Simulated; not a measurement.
**Y under a change: 4 layers**

Consider Y in the hcp (Mg type) structure (space group P6_3/mmc, No. 194; a = 3.6556 Å, c = 5.6787 Å). Axes: x lies along a and z along c of the hexagonal cell.

Perturbation: a free-standing slab of 4 layers (4 atoms, 1 a layer) is cut normal to the z axis, with 15 Å of vacuum and the in-plane cell held at bulk.

All numbers come from PBE (PAW, scalar-relativistic without spin-orbit coupling). Γ-centred 15×15×1 mesh, Fermi–Dirac width 0.05 eV, for the changed cell.

- Layer's space group (with vacuum) = P-3m1 (No. 164)
- Shortest interatomic distance = 3.485 Å (base 3.538 Å)
- Band gap = zero (base zero)
- Excess energy per area of both faces (slab less bulk energy over the cell's area: twice a surface energy) = 2.02 J/m² (uncertain by up to 0.06 J/m²)
- Thickness between the outermost nuclei = 8.43 Å
- Change of the spacing d12 from its bulk value of 2.839 Å = -2.3 %

Slab and bulk use different k-meshes, which limits the precision of the excess energy. Whether these cells are dynamically stable was not tested. The final runs are not spin-polarised.
